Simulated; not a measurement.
PBE against r2SCAN: Ge, uniaxial strain ε_xx = +4.28 %

Start from Ge in the diamond structure (space group Fd-3m, No. 227; a = 5.762 Å). Axes: x, y, z lie along the cube axes.

(Cell as relaxed with PBE.)

Levels (PAW, earlier PAW set): PBE (420 eV, without spin-orbit coupling); r2SCAN (500 eV, without spin-orbit coupling).

Each level relaxes its own structure.

```
base                      PBE    r2SCAN
-------------------  --------  --------
volume per atom      23.92 Å³  22.82 Å³
lattice parameter a   5.762 Å   5.673 Å
band gap                 zero   0.37 eV
```

Perturbation: uniaxial strain ε_xx = +4.28 %, all other strain components held at zero, atoms relaxed at fixed cell.

```csv
quantity,PBE,r2SCAN
"pressure (mean of the normal stresses, compression positive)",-2.2 GPa,[?]
energy relative to the base (free energy F),+13 meV/atom,[?]
band gap,zero,[?]
```

Given the PBE results, estimate those of r2SCAN.


- pressure (mean of the normal stresses, compression positive), r2SCAN: -2.6 GPa
- energy relative to the base (free energy F), r2SCAN: +16 meV/atom
- band gap, r2SCAN: zero

PBE's pressure lies 0.4 GPa above r2SCAN's; PBE's energy relative to the base lies 2.3 meV/atom below r2SCAN's; the two agree on the band gap. Neither level is exact; r2SCAN is the comparison here, not a measurement.

Whether these cells are dynamically stable was not tested. The zero or small gap of Ge and Ge under uniaxial strain ε_xx = +4.28 % can change with the level of theory.
